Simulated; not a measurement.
Cs3Sb (Fm-3m, No. 225, 4 atoms in the cell; start mp-10378)

Level of theory: PBEsol (plane waves, PAW).

Run with plane-wave cutoff 500 eV, 8×8×8 k mesh, Fermi–Dirac smearing 0.05 eV, scalar-relativistic PAW data made under PBE.

Cell (relaxed at this level):

```cif
data_Cs12Sb4
_chemical_formula_sum 'Cs12 Sb4'
_space_group_name_H-M_alt 'Fm-3m'
_space_group_IT_number 225
_space_group_name_Hall '-F 4 2 3'
_cell_length_a 9.03048
_cell_length_b 9.03048
_cell_length_c 9.03048
_cell_angle_alpha 90.000
_cell_angle_beta 90.000
_cell_angle_gamma 90.000
loop_
_atom_site_label
_atom_site_type_symbol
_atom_site_symmetry_multiplicity
_atom_site_Wyckoff_symbol
_atom_site_fract_x
_atom_site_fract_y
_atom_site_fract_z
_atom_site_occupancy
Cs1 Cs 8 c 0.25000 0.25000 0.25000 1
Cs2 Cs 4 b 0.50000 0.50000 0.50000 1
Sb1 Sb 4 a 0.00000 0.00000 0.00000 1
```
(The calculation used a cell of 4 atoms; values per cell refer to that cell.)

```json
{
 "band_gap": "0.85 eV (on the SCF k mesh)"
}
```

Note: the relaxation could not lower the start's symmetry, so the cell can be a saddle point above a distorted one.

Spin–orbit coupling is not included; with these elements it can move the gap by several tenths of an eV or more.

Static lattice: no zero-point or thermal effects.

A start named mp-… is a Materials Project structure, which need not be a measured phase.
